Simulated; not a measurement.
Here is the system:

```
CELL_PARAMETERS angstrom
      3.31794     0.00000     0.05674
     -1.65897     2.87342    -0.02837
      0.08868     0.00000     5.18600
ATOMIC_POSITIONS crystal
  Sc 0.66623 0.33246 0.75000
  Sc 0.33377 0.66754 0.25000
```

No spin polarisation.

All numbers come from PBE, scalar-relativistic without spin-orbit coupling. Γ-centred 20×20×11 mesh, Fermi–Dirac width 0.1 eV.

Q: Predict the space group.

A: C2/c (No. 15).

Q: What is the computed stress (xx, yy, zz, yz, xz, xy; compression positive)?

A: (0.0, 0.0, 0.1, 0.0, -1.0, 0.0) GPa.

The cells carry an imposed strain or load. Whether these cells are dynamically stable was not tested. All final runs are without spin polarisation. The cell was made from Sc in the hcp (Mg type) structure (space group P6_3/mmc, No. 194) by this change: tensor shear ε_xz = +1.71 %.
